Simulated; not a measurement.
We consider rock-salt ZrN, described by r²SCAN (plane waves, PAW).

Run with plane-wave cutoff 600 eV, 16×16×16 k mesh, Fermi–Dirac smearing 0.1 eV, finite displacements, scalar-relativistic PAW data made under PBE.

Cell (measured lattice):

```cif
data_NZr
_chemical_formula_sum 'Zr1 N1'
_space_group_name_H-M_alt 'P 1'
_space_group_IT_number 1
_cell_length_a 3.23501
_cell_length_b 3.23501
_cell_length_c 3.23501
_cell_angle_alpha 60.000
_cell_angle_beta 60.000
_cell_angle_gamma 60.000
loop_
_space_group_symop_operation_xyz
  'x, y, z'
loop_
_atom_site_label
_atom_site_type_symbol
_atom_site_fract_x
_atom_site_fract_y
_atom_site_fract_z
_atom_site_occupancy
Zr1 Zr 0.00000 0.00000 0.00000 1
N1 N 0.50000 0.50000 0.50000 1
```

**Question.** Estimate the zone-centre TO phonon frequency that the calculation returns.

**Answer.** 
* **zone-centre TO phonon frequency**: 494 cm⁻¹

Note: the cell isn't this level's own, so it is under some stress, which shifts stiffness and frequencies.

It cost roughly 9 core-minutes of CPU time.
